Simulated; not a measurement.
## A computed series for Ge: pressure series

Base system: Ge in the diamond structure (space group Fd-3m, No. 227).

```yaml
crystal:
  lattice:
    - [0.00000, 2.85003, 2.85003]
    - [2.85003, 0.00000, 2.85003]
    - [2.85003, 2.85003, 0.00000]
  atoms:
    - { symbol: Ge, position: [0.50000, 0.50000, 0.50000] }
    - { symbol: Ge, position: [0.75000, 0.75000, 0.75000] }
```

Cell and atoms are relaxed at each pressure.

Calculations: unnamed code, PBE-D3(BJ), PAW, cutoff 420 eV, scalar-relativistic without spin-orbit coupling.

**Question.** At this level of theory, only one of these has a direct gap. Which?
A. P = 10 GPa
B. P = 3 GPa
C. P = 7.5 GPa
D. P = 5 GPa

**Answer.** B, P = 3 GPa. Computed: P = 10 GPa: indirect, Γ → Γ–X (80 % along); P = 5 GPa: indirect, Γ → L; P = 7.5 GPa: indirect, Γ → L; P = 3 GPa: direct at Γ, with the conduction level at L only 0.02 eV higher. Real Ge is indirect (Γ → L) already at ambient pressure: PBE puts the conduction level at Γ too low, so the direct gap at 3 GPa is an error of the functional.

The runs under pressure all started in Fd-3m, so stability against other phases is untested there. The base started in C2/m and relaxed to Fd-3m at this level.
